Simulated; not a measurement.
**Migration barriers: interstitial O in spinel MgAl2O4, charge state -2**

System: interstitial O in spinel MgAl2O4 (charge state -2). Computed with PBE, PAW (plane waves to 420 eV).

Settings: 56 host sites, the relaxed PBE lattice, the Γ point alone, smearing 0.01 eV, spin-restricted, no image-charge correction. No zero-point or tunnelling terms. The charge state is imposed; whether it is stable for some Fermi level was not computed. Sites that were not tried may lie lower.

Barriers: single points on a 2×2×2 k-point mesh shifted by half a step at the bands' geometries.

| Route | Start site over the lowest site run (eV) | Hop (Å) | Forward barrier (eV) | Backward barrier (eV) | Neighbours at the start | Neighbours at the saddle | Saddle order | Forward, on the band's own sampling (eV) |
|---|---|---|---|---|---|---|---|---|
| a concerted move, in which O travels most (the hop length is that O atom's own displacement) | 0.00 | 0.88 | 0.21 | 0.21 | Al at 1.77, Al at 1.88; Mg at 1.96, Mg at 2.02; O at 2.23, O at 2.27 Å | Al at 1.72; 2 Mg at 1.98 Å | first order | 0.21 |

Paths come from CI-NEB runs.   A further band (a concerted move, in which O travels most, 1.54 Å) gave 0.21 eV forward on its own sampling, 0.21 eV above the lowest site run, but a shoulder points to a second hump between its images, so it is not taken as a result. 1 more band(s) gave no usable saddle point.
